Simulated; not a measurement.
A structure of (Zn,Cd)GeP2 alloy cell CdZn3Ge4P8 (chalcopyrite start) off equilibrium:

```xyz
16
Lattice="5.5841 0.0000 0.0000 0.0000 5.5841 0.0000 0.0000 0.0000 10.8857" Properties=species:S:1:pos:R:3 pbc="T T T"
Cd     0.0000     0.0000     0.0000
Zn     2.7920     2.7920     5.4429
Zn     0.0000     2.7920     2.7668
Zn     2.7920     0.0000     8.1189
Ge     0.0000     0.0000     5.4429
Ge     2.7920     2.7920     0.0000
Ge     2.7920     0.0000     2.7869
Ge     0.0000     2.7920     8.0988
P      1.3806     1.3933     6.7756
P      4.0946     4.1160     1.4576
P      4.1160     1.4895     9.4281
P      1.3933     4.2035     4.1101
P      1.4895     1.4681     1.4576
P      4.2035     4.1908     6.7756
P      4.1908     1.3806     4.1101
P      1.4681     4.0946     9.4281
```

Calculation: PBE (plane waves to 420 eV, PAW). No spin–orbit coupling. Its k-point mesh 4×4×2, Fermi–Dirac width 0.01 eV.

Q: What forces act on the atoms (eV/Å, in the order given), and what is the pressure?

A: 
```csv
atom,Fx,Fy,Fz
Cd1,0.000,0.000,0.000
Zn2,0.000,0.000,0.000
Zn3,0.000,0.000,0.036
Zn4,0.000,0.000,-0.036
Ge5,0.000,0.000,0.000
Ge6,0.000,0.000,0.000
Ge7,0.000,0.000,-0.125
Ge8,0.000,0.000,0.125
P9,-0.200,-0.121,0.001
P10,0.071,0.189,-0.154
P11,0.189,-0.071,0.154
P12,-0.121,0.200,-0.001
P13,-0.071,-0.189,-0.154
P14,0.200,0.121,0.001
P15,0.121,-0.200,-0.001
P16,-0.189,0.071,0.154
```

Pressure: -0.30 GPa.
